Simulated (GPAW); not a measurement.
A self-consistent single point of the (001) slab of SrO (cut from a parent of space group no. 225; 4 atoms in the cell) with GPAW.

Method of the run: PBEsol, LCAO dzp, GPAW PAW datasets PBEsol (made by gpaw-setup) in GPAW.

The change in words: vacuum of 6 angstrom (first run: 14 Å); pbc: True → (True, True, False); poissonsolver: default → dipolelayer xy. Reference geometry:
```yaml
crystal:
  lattice:
    - [3.63043, 0.00000, 0.00000]
    - [-3.63043, 3.63043, 0.00000]
    - [0.00000, 0.00000, 16.56719]
  atoms:
    - { symbol: O, position: [0.00000, 0.50000, 0.57748] }
    - { symbol: O, position: [0.00000, 0.00000, 0.42252] }
    - { symbol: Sr, position: [0.00000, 0.00000, 0.57748] }
    - { symbol: Sr, position: [0.00000, 0.50000, 0.42252] }
```

Reference input (self-consistent single point, DFT PBEsol, LCAO dzp, GPAW PAW datasets PBEsol (made by gpaw-setup)): mode = lcao; h = 0.18 Å; basis = dzp; xc = PBEsol; kpts = 4 4 1; mesh shift (steps) = 0 0 0; occupations.name = fermi-dirac; occupations.width = 0.05 eV; convergence.forces = 0.001 eV/Å; symmetry.symmorphic = false; symmetry.tolerance = 0.0005; maxiter = 120. This run's input differs from it in these lines:

```diff
@@ -6,8 +6,8 @@
                     [-3.630428, 3.630428, 0.000000],
-                    [0.000000, 0.000000, 16.567187]],
-              positions=[[-1.815214, 1.815214, 9.567186],
-                         [0.000000, 0.000000, 7.000001],
-                         [0.000000, 0.000000, 9.567186],
-                         [-1.815214, 1.815214, 7.000001]],
-              pbc=True)
+                    [0.000000, 0.000000, 8.567185]],
+              positions=[[1.815214, 1.815214, 5.567188],
+                         [0.000000, 0.000000, 2.999997],
+                         [0.000000, 0.000000, 5.567188],
+                         [1.815214, 1.815214, 2.999997]],
+              pbc=(True, True, False))
 
@@ -21,2 +21,3 @@
             symmetry={'symmorphic': False, 'tolerance': 0.0005},
+            poissonsolver={'dipolelayer': 'xy'},
             maxiter=120)
```

Log, with long lists cut:

```
     iter     time        total  log10-change:
                         energy   eigst   dens  force
iter:   1 --:--:--   -26.454816        c
iter:   2 --:--:--   -25.520591        c -0.97
iter:   3 --:--:--   -23.496384        c -1.02
iter:   4 --:--:--   -25.014118        c -1.25
iter:   5 --:--:--   -23.320962        c -1.10
iter:   6 --:--:--   -23.330377        c -1.97
iter:   7 --:--:--   -23.289322        c -1.88
iter:   8 --:--:--   -23.293083        c -2.63
iter:   9 --:--:--   -23.288939c       c -2.54
iter:  10 --:--:--   -23.288579c       c -2.74
iter:  11 --:--:--   -23.288576c       c -3.71
iter:  12 --:--:--   -23.288515c       c -3.74
iter:  13 --:--:--   -23.288520c       c -4.14c
iter:  14 --:--:--   -23.288560c       c -4.18c -2.50
iter:  15 --:--:--   -23.288560c       c -4.73c -3.48c
Converged after 15 iterations.

Dipole moment: (-1.101295, -2.547689, -0.000000) |e|*Ang

Energy contributions relative to reference atoms: (reference = -176957.105163)

Kinetic:        +26.879206
Potential:      -22.973070
External:        +0.000000
XC:             -27.996443
Entropy (-ST):   -0.000000
Local:           +0.801746
SIC:             +0.000000
--------------------------
Free energy:    -23.288560
Extrapolated:   -23.288560

Dipole-layer corrected work functions: 2.051140, 2.051140 eV

Showing only first 2 kpts
 Kpt  Band  Eigenvalues  Occupancy
  0    14     -3.64778    2.00000
  0    15     -3.61464    2.00000
  0    16     -0.96059    0.00000
  0    17     -0.10674    0.00000

  1    14     -4.21902    2.00000
  1    15     -4.19724    2.00000
  1    16     -0.12362    0.00000
  1    17      0.48620    0.00000

Fermi level: -2.05114

Gap: 2.654 eV
Transition (v -> c):
  (s=0, k=0, n=15, [0.00, 0.00, 0.00]) -> (s=0, k=0, n=16, [0.00, 0.00, 0.00])
No difference between direct/indirect transitions
Energy (eV): -23.28856

Forces in eV/Ang:
  0 O     0.00000    0.00000   -0.59954
  1 O     0.00000    0.00000    0.59954
  2 Sr   -0.00000   -0.00000    0.00475
  3 Sr    0.00000   -0.00000   -0.00475
```

The run converged in 15 iterations. Against the reference run the free energy goes up by 6.1 meV/atom, the largest force goes from 0.566 to 0.600 eV/Å and the gap on the mesh goes from 2.511 to 2.654 eV. The cell now ends 3 Å from each face without periodic images, which cuts the tails of the wide Sr basis functions, so these differences aren't a pure effect of the dipole layer or of the slabs' interaction. The printed work functions are measured from a Fermi level inside the gap, whose place there is arbitrary; the highest occupied level lies 3.61 eV below the vacuum. The full log also holds: “site-packages/gpaw/utilities/gpts.py:44: UserWarning: Initial realspace grid (16,20,48) inconsistent with symmetries.”. The full log also holds: “site-packages/gpaw/utilities/gpts.py:71: UserWarning: Using symmetrized grid: (20,20,48).”.

The starting cell has typed, rounded lattice constants, without a prior relaxation at this level. The slab is cut from that crystal, and its faces are unrelaxed. Its lattice was rescaled by up to half a per cent. Spin polarisation is off, though cut faces can carry moments; a gap of a slab can lie between surface states. Values carry the incompleteness of an atom-centred basis.

Cost on one core of a shared machine: roughly 8 min.
